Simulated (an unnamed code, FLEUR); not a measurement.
A FLEUR input for a self-consistent single point of SrMg₅ (P-6m2, 6 atoms in the cell) (DFT, PBEsol, all-electron FLAPW (FLEUR), scalar-relativistic valence):

Input of the input generator:

```
SrMg5
&input film=f /
3.5219799125 0.0000000203 0.0000000000
-1.7609899738 3.0501240657 0.0000000000
0.0000000000 0.0000000000 15.3771900000
1.8897261246
1.0 1.0 1.0

6
38 0.6666668333 0.3333331667 -0.0000000000
12 0.0000001667 -0.0000001667 0.8071900000
12 0.0000001667 -0.0000001667 0.1928100000
12 0.6666668333 0.3333331667 0.6541100000
12 0.6666668333 0.3333331667 0.3458900000
12 0.0000001667 -0.0000001667 0.5000000000

&comp jspins=1 /
&exco xctyp='PBEs' /
&kpt div1=7 div2=7 div3=2 gamma=t /
&end /
```

```xml
<?xml version="1.0" encoding="UTF-8" standalone="no"?>
<fleurInput fleurInputVersion="0.39">
   <comment>
      SrMg5                                                                                               
   </comment>
   <calculationSetup>
      <cutoffs Kmax="3.8" Gmax="11.4" GmaxXC="11.4" numbands="0"/>
      <scfLoop itmax="100" minDistance="0.00001" maxIterBroyd="40" imix="Anderson" alpha="0.05" precondParam="0.0" spinf="2.0"/>
      <coreElectrons ctail="T" frcor="F" kcrel="0" coretail_lmax="0"/>
      <xcFunctional name="PBEs" relativisticCorrections="F"/>
      <magnetism jspins="1"/>
      <soc l_soc="F" theta="0.0" phi="0.0" spav="F"/>
      <expertModes spex="0" secvar="F"/>
      <geometryOptimization l_f="T" forcealpha="1.0" forcemix="BFGS" epsdisp="0.00001" epsforce="0.00001"/>
      <ldaU l_linMix="F" mixParam="0.05" spinf="1.0"/>
   </calculationSetup>
   <cell>
      <bzIntegration valenceElectrons="60.0" mode="gauss" fermiSmearingEnergy="0.00499791">
         <kPointListSelection listName="default-1"/>
         <!-- k-points included here -->
         <xi:include xmlns:xi="http://www.w3.org/2001/XInclude" href="kpts.xml"> </xi:include>
      </bzIntegration>
      <!-- symmetry operations included here -->
      <xi:include xmlns:xi="http://www.w3.org/2001/XInclude" href="sym.xml"> </xi:include>
      <bulkLattice scale="1.0">
         <bravaisMatrix>
            <row-1>    6.6555774509676713     0.0000000383614403     0.0000000000000000</row-1>
            <row-2>   -3.3277887586485297     5.7638991302244564     0.0000000000000000</row-2>
            <row-3>    0.0000000000000000     0.0000000000000000    29.0586776659378749</row-3>
         </bravaisMatrix>
      </bulkLattice>
   </cell>
   <atomSpecies>
      <species name="Strontium (Sr)" element="Sr" atomicNumber="38">
         <mtSphere radius="2.68" gridPoints="925" logIncrement="0.014"/>
         <atomicCutoffs lmax="10" lnonsphr="8"/>
         <electronConfig flipSpins="F">
            <coreConfig>(1s1/2) (2s1/2) (2p1/2) (2p3/2) (3s1/2) (3p1/2) (3p3/2) (3d3/2) (3d5/2)</coreConfig>
            <valenceConfig>(4s1/2) (4p1/2) (4p3/2) (5s1/2)</valenceConfig>
         </electronConfig>
         <energyParameters s="5" p="5" d="4" f="4"/>
         <lo type="SCLO" l="0" n="4" eDeriv="0"/>
         <lo type="SCLO" l="1" n="4" eDeriv="0"/>
      </species>
      <species name="Magnesium (Mg)" element="Mg" atomicNumber="12">
         <mtSphere radius="2.68" gridPoints="925" logIncrement="0.013"/>
         <atomicCutoffs lmax="10" lnonsphr="8"/>
         <electronConfig flipSpins="F">
            <coreConfig>(1s1/2)</coreConfig>
            <valenceConfig>(2s1/2) (2p1/2) (2p3/2) (3s1/2)</valenceConfig>
         </electronConfig>
         <energyParameters s="3" p="3" d="3" f="4"/>
         <lo type="SCLO" l="0" n="2" eDeriv="0"/>
         <lo type="SCLO" l="1" n="2" eDeriv="0"/>
      </species>
   </atomSpecies>
   <atomGroups>
      <atomGroup species="Strontium (Sr)">
         <relPos label="                   1">-1.000/3.000 1.000/3.000 .0000000000</relPos>
         <force calculate="T" relaxXYZ="TTT"/>
      </atomGroup>
      <atomGroup species="Magnesium (Mg)">
         <relPos label="                   2">.0000000000 .0000000000 -.1928100000</relPos>
         <relPos label="                   3">.0000000000 .0000000000 .1928100000</relPos>
         <force calculate="T" relaxXYZ="TTT"/>
      </atomGroup>
      <atomGroup species="Magnesium (Mg)">
         <relPos label="                   4">-1.000/3.000 1.000/3.000 -.3458900000</relPos>
         <relPos label="                   5">-1.000/3.000 1.000/3.000 .3458900000</relPos>
         <force calculate="T" relaxXYZ="TTT"/>
      </atomGroup>
      <atomGroup species="Magnesium (Mg)">
         <relPos label="                   6">.0000000000 .0000000000 1.000/2.000</relPos>
         <force calculate="T" relaxXYZ="TTT"/>
      </atomGroup>
   </atomGroups>
   <output dos="F" band="F" slice="F">
      <checks vchk="F" cdinf="F"/>
      <bandDOS minEnergy="-.5*Htr" maxEnergy="0.5*Htr" sigma="0.015" storeEVData="T"/>
      <vacuumDOS vacdos="F" integ="F" star="F" nstars="0" locx1="0.0" locy1="0.0" locx2="0.0" locy2="0.0" nstm="0" tworkf="0.0"/>
      <unfoldingBand unfoldBand="F" supercellX="1" supercellY="1" supercellZ="1"/>
      <plotting iplot="0" polar="F">
         <plot TwoD="T" vec1="  1.0  0.0  0.0" vec2="  0.0  1.0  0.0" vec3="  0.0  0.0  1.0" zero="  0.0  0.0  0.0" file="plot"/>
      </plotting>
      <chargeDensitySlicing numkpt="0" minEigenval="0.0" maxEigenval="0.0" nnne="0" pallst="F"/>
      <specialOutput eonly="F"/>
      <magneticCircularDichroism mcd="F" energyLo="-10.0" energyUp="0.0"/>
   </output>
  <!-- We include the file relax.xml here to enable relaxations (see documentation) -->
  <xi:include xmlns:xi="http://www.w3.org/2001/XInclude" href="relax.xml"> <xi:fallback/> </xi:include>
</fleurInput>
```

Q: Write the same calculation as an input for the unnamed code.

A: This is the input that was run; spellings and numerical settings could be chosen otherwise.

Unnamed-code input:
```yaml
# SrMg5
crystal:
  lattice:
    - [3.52198000, 0.00000000, 0.00000000]
    - [-1.76099000, 3.05012400, 0.00000000]
    - [0.00000000, 0.00000000, 15.37719000]
  atoms:
    - { symbol: Sr, position_ang: [1.76099176, 1.01670698, 0.00000000] }
    - { symbol: Mg, position_ang: [0.00000000, 0.00000000, 12.41231400] }
    - { symbol: Mg, position_ang: [0.00000000, 0.00000000, 2.96487600] }
    - { symbol: Mg, position_ang: [1.76099176, 1.01670698, 10.05837375] }
    - { symbol: Mg, position_ang: [1.76099176, 1.01670698, 5.31881625] }
    - { symbol: Mg, position_ang: [0.00000000, 0.00000000, 7.68859500] }
kpoints:
  mp_grid: { grid: [7, 7, 2] }
hamiltonian:
  xc: pbesol
  pseudopotentials: { paw: { folder: ./paw }, kind: paw }
scf:
  occupations: { method: gaussian, width: 0.136 }
output:
  forces: true
  eigenvalues: true
  stress: true
```

Basis settings and potentials, where a program has them, do not carry over. This input uses DFT, PBEsol, plane waves, PAW files made with PBE.

The starting cell comes from a database of computed structures (which also holds hypothetical and non-ambient phases and stackings), without a prior relaxation at this level.
